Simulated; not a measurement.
These are PBE-D3(BJ) (plane waves to 420 eV, PAW) values and carry that method's errors. Each barrier is the saddle point's height over the relaxed start (climbing-image NEB, finished by a saddle search where needed); no vibrational corrections are included. Cells are small and meshes coarse, so shifts of a tenth of an eV or more with better settings are possible. Spin is allowed only where an open shell was expected (on metallic slabs mostly not); no spin-orbit coupling or Hubbard U; the two Si(111) saddles show one imaginary mode (with only a few atoms displaced), and the Si(100) saddle's order is unchecked; each end was relaxed from one prepared geometry.

Reference case. The slab is Si(111) 1x1 surface, 6 top atoms, 3 bilayers, bottom bilayer H-capped and fixed, every top atom capped by H; cell 11.5 x 6.6 Å; one H replaced by OH. The reaction: H2O attacks the fragment of TMA (twice exchanged) and alkane forms, starting from the surface left by an earlier step (the surface fragment of TMA exchanges a second ligand with a neighbouring Si-H group), after CH4 has left. Result: barrier 0.88 eV, reaction energy -0.34 eV.

Now the surface is Si(111) 1x1 surface, 6 top atoms, 3 bilayers, bottom bilayer H-capped and fixed, every top atom capped by H; cell 11.5 x 6.6 Å; two neighbouring H replaced by OH: H2O attacks the fragment of TMG (twice exchanged) and alkane forms, starting from the surface left by an earlier step (the surface fragment of TMG exchanges a second ligand with a neighbouring O-H group), after CH4 has left. How do the barrier and the reaction energy move against the reference?

The barrier increases by 0.57 eV and the reaction energy grows by 0.56 eV: barrier 1.45 eV, reaction energy +0.22 eV, adsorption energy -0.76 eV.

Now the surface is Si(100) 2x1 dimer surface, one row of 4 dimers, 5 layers, bottom layer H-capped and fixed, every top atom capped by H; cell 7.7 x 15.3 Å; two neighbouring H replaced by OH; the lower dihydride is canted and the layers over it are shifted sideways by a few tenths of an Å, alike in all states: H2O attacks the fragment of TMI (twice exchanged) and alkane forms, starting from the surface left by an earlier step (the surface fragment of TMI exchanges a second ligand with a neighbouring O-H group), after CH4 has left. How do the barrier and the reaction energy move against the reference?

The barrier increases by 0.50 eV and the reaction energy goes up by 0.60 eV: barrier 1.38 eV, reaction energy +0.25 eV, adsorption energy -0.72 eV.

Here TMA is trimethylaluminium monomer, Al(CH3)3; TMG is trimethylgallium; TMI is trimethylindium.
